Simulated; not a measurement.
The cell is built on a prototype and need not be the phase stable at ambient conditions.

By PBEsol, the system below comes out a metal.

The ballistic (Sharvin) conductance counts the channels at the Fermi level: G/A = (e²/h) × channels of both spins per area.

Input:

```yaml
crystal:
  lattice:
    - [2.75400, 0.00000, 0.00000]
    - [-1.37700, 2.38503, 0.00000]
    - [0.00000, 0.00000, 4.13745]
  atoms:
    - { symbol: C, position: [0.00000, 0.00000, 0.00000] }
    - { symbol: Co, position: [0.33333, 0.66667, 0.24425] }
    - { symbol: Co, position: [0.66667, 0.33333, 0.75575] }
```

Space group of this cell: P-3m1. The cell was relaxed by PBE-D3(BJ); by PBEsol its mean pressure is -3.7 GPa.

Signs of the converged moments (0: under 0.4 μB), in the order of the atoms: 0 0 0.

The current flows along the normal of the first two printed cell vectors. No spin-orbit coupling; the value is a mean over 0.1 eV about the Fermi level. The run is spin-polarised and started from ferromagnetic moments on Co, but converged to a non-magnetic state; it was not compared with other magnetic states.

### Question
Predict the ballistic conductance per area from the program with PBEsol.

### Answer
0.95 × 10¹⁵ S/m² for both spins.
